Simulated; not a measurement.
# ZnCu2SnS4: element substitutions

Take ZnCu2SnS4 (space group I-4, No. 82) as the base.

```
ZnCu2SnS4
1.0
   -2.70703     2.70703     5.41081
    2.70703    -2.70703     5.41081
    2.70703     2.70703    -5.41081
Cu Zn Sn S
2 1 1 4
Direct
  0.00000   0.00000   0.00000
  0.75000   0.25000   0.50000
  0.25000   0.75000   0.50000
  0.50000   0.50000   0.00000
  0.63521   0.62870   0.52216
  0.10654   0.11306   0.47784
  0.37130   0.89346   0.00652
  0.88694   0.36479   0.99348
```

Each row replaces one element on all its sites; cell and atoms are relaxed.

Method: r2SCAN, PAW, cutoff 500 eV, scalar-relativistic without spin-orbit coupling.

Only one of these keeps a band gap. Which?
(A) Zn → Re
(B) S → Cl
(C) Sn → Pd

B, S → Cl. Computed: Zn → Re: zero; S → Cl: 0.61 eV; Sn → Pd: zero

Whether these cells are dynamically stable was not tested. As relaxed here, Cu2ReSnS4, ZnCu2SnCl4 and ZnCu2PdS4 are hypothetical phases, not in the database extracts checked. No Hubbard U is applied. The final runs are not spin-polarised. An odd electron count without spin: Cu2ReSnS4. ZnCu2SnCl4 changed shape or symmetry markedly on relaxing and may have left the parent's structure type. Cu2ReSnS4 and ZnCu2PdS4 have a high density of states at the Fermi level and may be magnetic at this level.
